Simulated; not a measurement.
The parent structure is SiC in the zinc blende structure (space group F-43m, No. 216).

```xyz
2
Lattice="0.0000 2.1899 2.1899 2.1899 0.0000 2.1899 2.1899 2.1899 0.0000" Properties=species:S:1:pos:R:3 pbc="T T T"
Si     0.0000     0.0000     0.0000
C      1.0949     1.0949     1.0949
```

Cartesian axes are those of the cell as printed.

Method: PBE (PAW, spin-orbit coupling left out).

It is then changed as follows: the cell is stretched by 2.00 % along z with no lateral relaxation, atoms relaxed at fixed cell.

**Question.** Predict the stress tensor and what it implies for the stiffness.

**Answer.** Stress of the strained cell less that of the base (GPa, compression positive):
```
  -2.32    0.00    0.00
   0.00   -2.32    0.00
   0.00    0.00   -7.57
```

Then −Δσ_ii/ε with ε = 0.0200 gives secant stiffness values (nonlinear terms included at this strain): C33 ≈ 379 GPa, C13 ≈ 116 GPa and C23 ≈ 116 GPa.

As a check, the harmonic strain energy −½ V₀ Δσ:ε is 5.0 meV/atom; the computed energy rise is 5.0 meV/atom.

Stability against distortions was not tested.
